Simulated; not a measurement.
Method: PBE (plane waves to 420 eV, PAW).

Host crystal: hexagonal WC, a metal or without a clear band gap (PBE).

Planar average of the electrostatic potential across the slab, in eV from the Fermi level, for F on the 1x1 (0001) surface of hexagonal WC (cut with top plane W), one in a 1x1 cell, started at the site 'bridge W-W (span 2.9 Å)':

(z (Å), V (eV)): (5.54, 4.88); (5.83, 4.88); (6.12, 4.88); (6.42, 4.87); (6.71, 4.85); (7.00, 4.80); (7.29, 4.72); (7.58, 4.53); (7.88, 4.17); (8.17, 3.43); (8.46, 1.96); (8.75, -0.93); (9.04, -6.99); (9.33, -14.80); (9.62, -20.10); (9.92, -20.33); (10.21, -15.71); (10.50, -9.55); (10.79, -8.31); (11.08, -10.03); (11.38, -8.59); (11.67, -6.95); (11.96, -11.62); (12.25, -18.26); (12.54, -21.47); (12.83, -19.40); (13.12, -13.20); (13.42, -7.41); (13.71, -7.95); (14.00, -9.80); (14.29, -8.13); (14.58, -7.54); (14.88, -13.22); (15.17, -19.41); (15.46, -21.48); (15.75, -18.29); (16.04, -11.64); (16.33, -6.91); (16.62, -8.57); (16.92, -10.23); (17.21, -8.71); (17.50, -10.00); (17.79, -16.29); (18.08, -21.14); (18.38, -21.34); (18.67, -16.58); (18.96, -9.08); (19.25, -5.10); (19.54, -5.95); (19.83, -5.29); (20.12, -1.84); (20.42, 3.20); (20.71, 4.86); (21.00, 5.26); (21.29, 5.38); (21.58, 5.42); (21.88, 5.44); (22.17, 5.44); (22.46, 5.44); (22.75, 5.44); (23.04, 5.44); (23.33, 5.44); (23.62, 5.44); (23.92, 5.44); (24.21, 5.44)

Slab: 8 atoms, 8.4 Å thick at the start under the adsorbate (thin: gaps and levels are the slab's own); k 12x12x1, smearing 0.1 eV, dipole-corrected; 3 atoms held, the rest relaxed; symmetry of the start imposed; no spin, no spin-orbit, no U, no dispersion correction. At the end it is bonded to 2 W. In PBE this state lies 0.03 eV over the lowest of the starts that converged ('hollow W-W-W').

The surface cell has an area of 7.39 Å². What dipole along the normal does the step between the two vacuum levels imply?

the top vacuum level lies 0.56 eV above the bottom one; p = −ε₀ A ΔV (ε₀ = 0.005526 e/(V·Å)) gives -0.02 e·Å a cell.
